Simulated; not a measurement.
O interstitial (metastable alpha cristobalite host)

Computed with PBE, PAW (plane waves to 420 eV). Cell: 96 sites, 2×2×2 repeats of a cell of 12 atoms; final energies on a 2×2×2 shifted mesh. Site at the start: void with 4O nearest. Energies of charged states are corrected for periodic images (point charge plus alignment at distant sites). Dielectric constants: PBE linear response of the host. Host gap at this level: 5.51 eV. These values are not converged in cell size to better than tenths of an eV. PBE underestimates the host's gap, which shifts levels and can delocalise carriers. Spin–orbit coupling is left out. Each state is the lowest found from its start.

Formation energies E_f are given with the Fermi level at the valence-band maximum. Chemical conditions: O-rich (Δμ(O) = 0.00 eV; only phases computed here count, gases as isolated molecules at 0 K); Si-rich (Δμ(O) = -4.17 eV; only phases computed here count, gases as isolated molecules at 0 K). Reference phases: O: O2 molecule in a box.

The name describes the start; the neighbours show where the atoms ended.

Charges with a result: +1, 0, −1, −2. Others weren't obtained, and one of them could lie lower, also by skipping a charge.

```csv
charge,moment (μB),largest move off a lattice site (Å),neighbours of the last O atom of the defect at the end (Å),image correction with alignment (eV),"E_f, O-rich (eV)","E_f, Si-rich (eV)",above the lowest spin state (eV)
+1*,0.9,0.74,"O 1.37, Si 1.75, O 2.48, Si 2.50, O 2.69, O 2.69, O 2.76",–,–,–,0.00
0,not spin-polarised,0.66,"O 1.49, Si 1.67, Si 2.42, O 2.50, O 2.69, O 2.77",0.00,1.86,6.03,0.00
0,2.0,0.27,"O 2.35, O 2.49, O 2.68",0.00,3.15,7.32,1.29
−1,1.0,0.48,"Si 1.93, Si 1.93, O 2.37, O 2.37, O 2.41, O 2.41",0.25,5.12,9.29,0.00
−2,not spin-polarised,0.67,"Si 1.70, Si 1.70",1.18,8.06,12.24,0.00
```

* At charge +1 the occupations put holes in the valence band, yet the O–O bond shortens from 1.49 Å (neutral) to 1.37 Å, which points to a hole at least partly on the defect. Where the hole sits isn't settled here, and no level is given for this charge.

Not the lowest form: the same atoms on another site or from another start ended lower, by 0.49 eV at charge −1; by 0.12 eV at charge −2. The levels below are those of this configuration alone.

Transition levels above the valence-band maximum: ε(0/−1) = 3.26 eV; ε(−1/−2) = 2.95 eV. The second lies below the first, so in this configuration charge −1 isn't the most stable at any Fermi level (negative U): the stable charge goes from 0 straight to −2.

Flagged in the runs: a doubtful potential alignment, a host whose relaxation on this sampling wasn't shown to rest, a strain field that reaches the edge of the cell.
